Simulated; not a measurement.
Start from CsBr in the CsCl type structure (space group Pm-3m, No. 221; a = 4.389 Å).

(Cell as relaxed with PBE.)

Levels (PAW): PBE (420 eV, no spin-orbit coupling); PBEsol (420 eV, without spin-orbit coupling).

Each level relaxes its own structure.

```tsv
base	PBE	PBEsol
volume per atom	42.27 Å³	38.17 Å³
lattice parameter a	4.389 Å	4.242 Å
band gap	4.26 eV	4.45 eV
```

The change: the cell is scaled by 1.0136 in all directions; the atoms relax in the strained cell.

| quantity | PBE | PBEsol |
|---|---|---|
| band gap | 4.11 eV | … |
| electron mass | 0.33 mₑ (at Γ) | … |
| gap character | indirect, M → Γ | … |

Task: What does PBEsol give?

Result: 
- band gap, PBEsol: 4.30 eV
- electron mass, PBEsol: 0.30 mₑ (at Γ)
- gap character, PBEsol: direct at Γ

PBE's band gap lies 0.19 eV below PBEsol's; they disagree on the gap character. Neither level is exact; PBEsol is the comparison here, not a measurement.

Effective masses come from finite differences of ±0.01 Å⁻¹. Stability against distortions was not tested.
